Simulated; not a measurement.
Li3OCl (antiperovskite; a metastable compound), cell Li81Cl27O27, started from the crystal [in the run: it stayed crystalline; mean temperature 686 K (target 700 K)]; MD at a mean temperature of 686 K and a mean pressure of 0.0 GPa, 3.7 ps sampled (in preparation the cell's shape was held), k-points: Γ only, no spin polarisation or spin-orbit coupling.

Prepared at the same level. Nuclei are classical, so zero-point motion is missing. On the run's last frame a denser k-mesh moved the forces by 0.002 eV/Å rms, the static pressure by -0.04 GPa and the free energy by -1 meV/atom, which is about how far such values are converged. Warnings of the run: stress scf threshold loose, symmetry auto disabled.

Problem. Give the density; first peak of g(O-O) at the level PBE.

Solution. 
The density is 1.92 g/cm³. The first peak of g(O-O) is 3.94 Å, height 4.3.
